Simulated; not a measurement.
Effective masses and thermopower of ZrO2 (Fm-3m)

Here is the system:

```
ZrO2
1.0
    0.00000     2.53212     2.53212
    2.53212     0.00000     2.53212
    2.53212     2.53212     0.00000
Zr O
1 2
Direct
  0.00000   0.00000   0.00000
  0.25000   0.25000   0.25000
  0.75000   0.75000   0.75000
```

Method: PBEsol, rigid bands (plane waves, PAW, scalar-relativistic). Geometry: cell and atoms relaxed with PBEsol.

- band gap = 3.33 eV
- electron conductivity mass (300 K, dilute) = 0.92 mₑ
- hole conductivity mass (300 K, dilute) = 0.72 mₑ
- effective density of states N_c (300 K) = 5.1e19 cm⁻³
- effective density of states N_v (300 K) = 1.3e20 cm⁻³
- density-of-states mass, electrons = 1.61 mₑ
- density-of-states mass, holes = 2.9 mₑ
- Seebeck coefficient, n-type 1e19 cm⁻³, 300 K = -352 μV/K
- best n-type power factor at 300 K for τ = 10 fs (best axis; densities from 1e16 to 1e21 cm⁻³ tried, whether or not they can be reached) = 8.3 μW/(cm·K²) at 1e20 cm⁻³
- Seebeck coefficient, p-type 1e19 cm⁻³, 300 K = 431 μV/K
- best p-type power factor at 300 K for τ = 10 fs (best axis; densities from 1e16 to 1e21 cm⁻³ tried, whether or not they can be reached) = 28 μW/(cm·K²) at 3e20 cm⁻³

Rigid bands; masses and Seebeck coefficients take one relaxation time τ for all states and one kind of carrier; polarons and phonon drag are left out. Spin-orbit coupling is left out; where it splits the top of the valence band, N_v and the p-type Seebeck coefficient come out somewhat high without it.

ZrO2 (Fm-3m) is not the form stable at room temperature and pressure; it is a metastable, high-pressure, high- or low-temperature or hypothetical form.
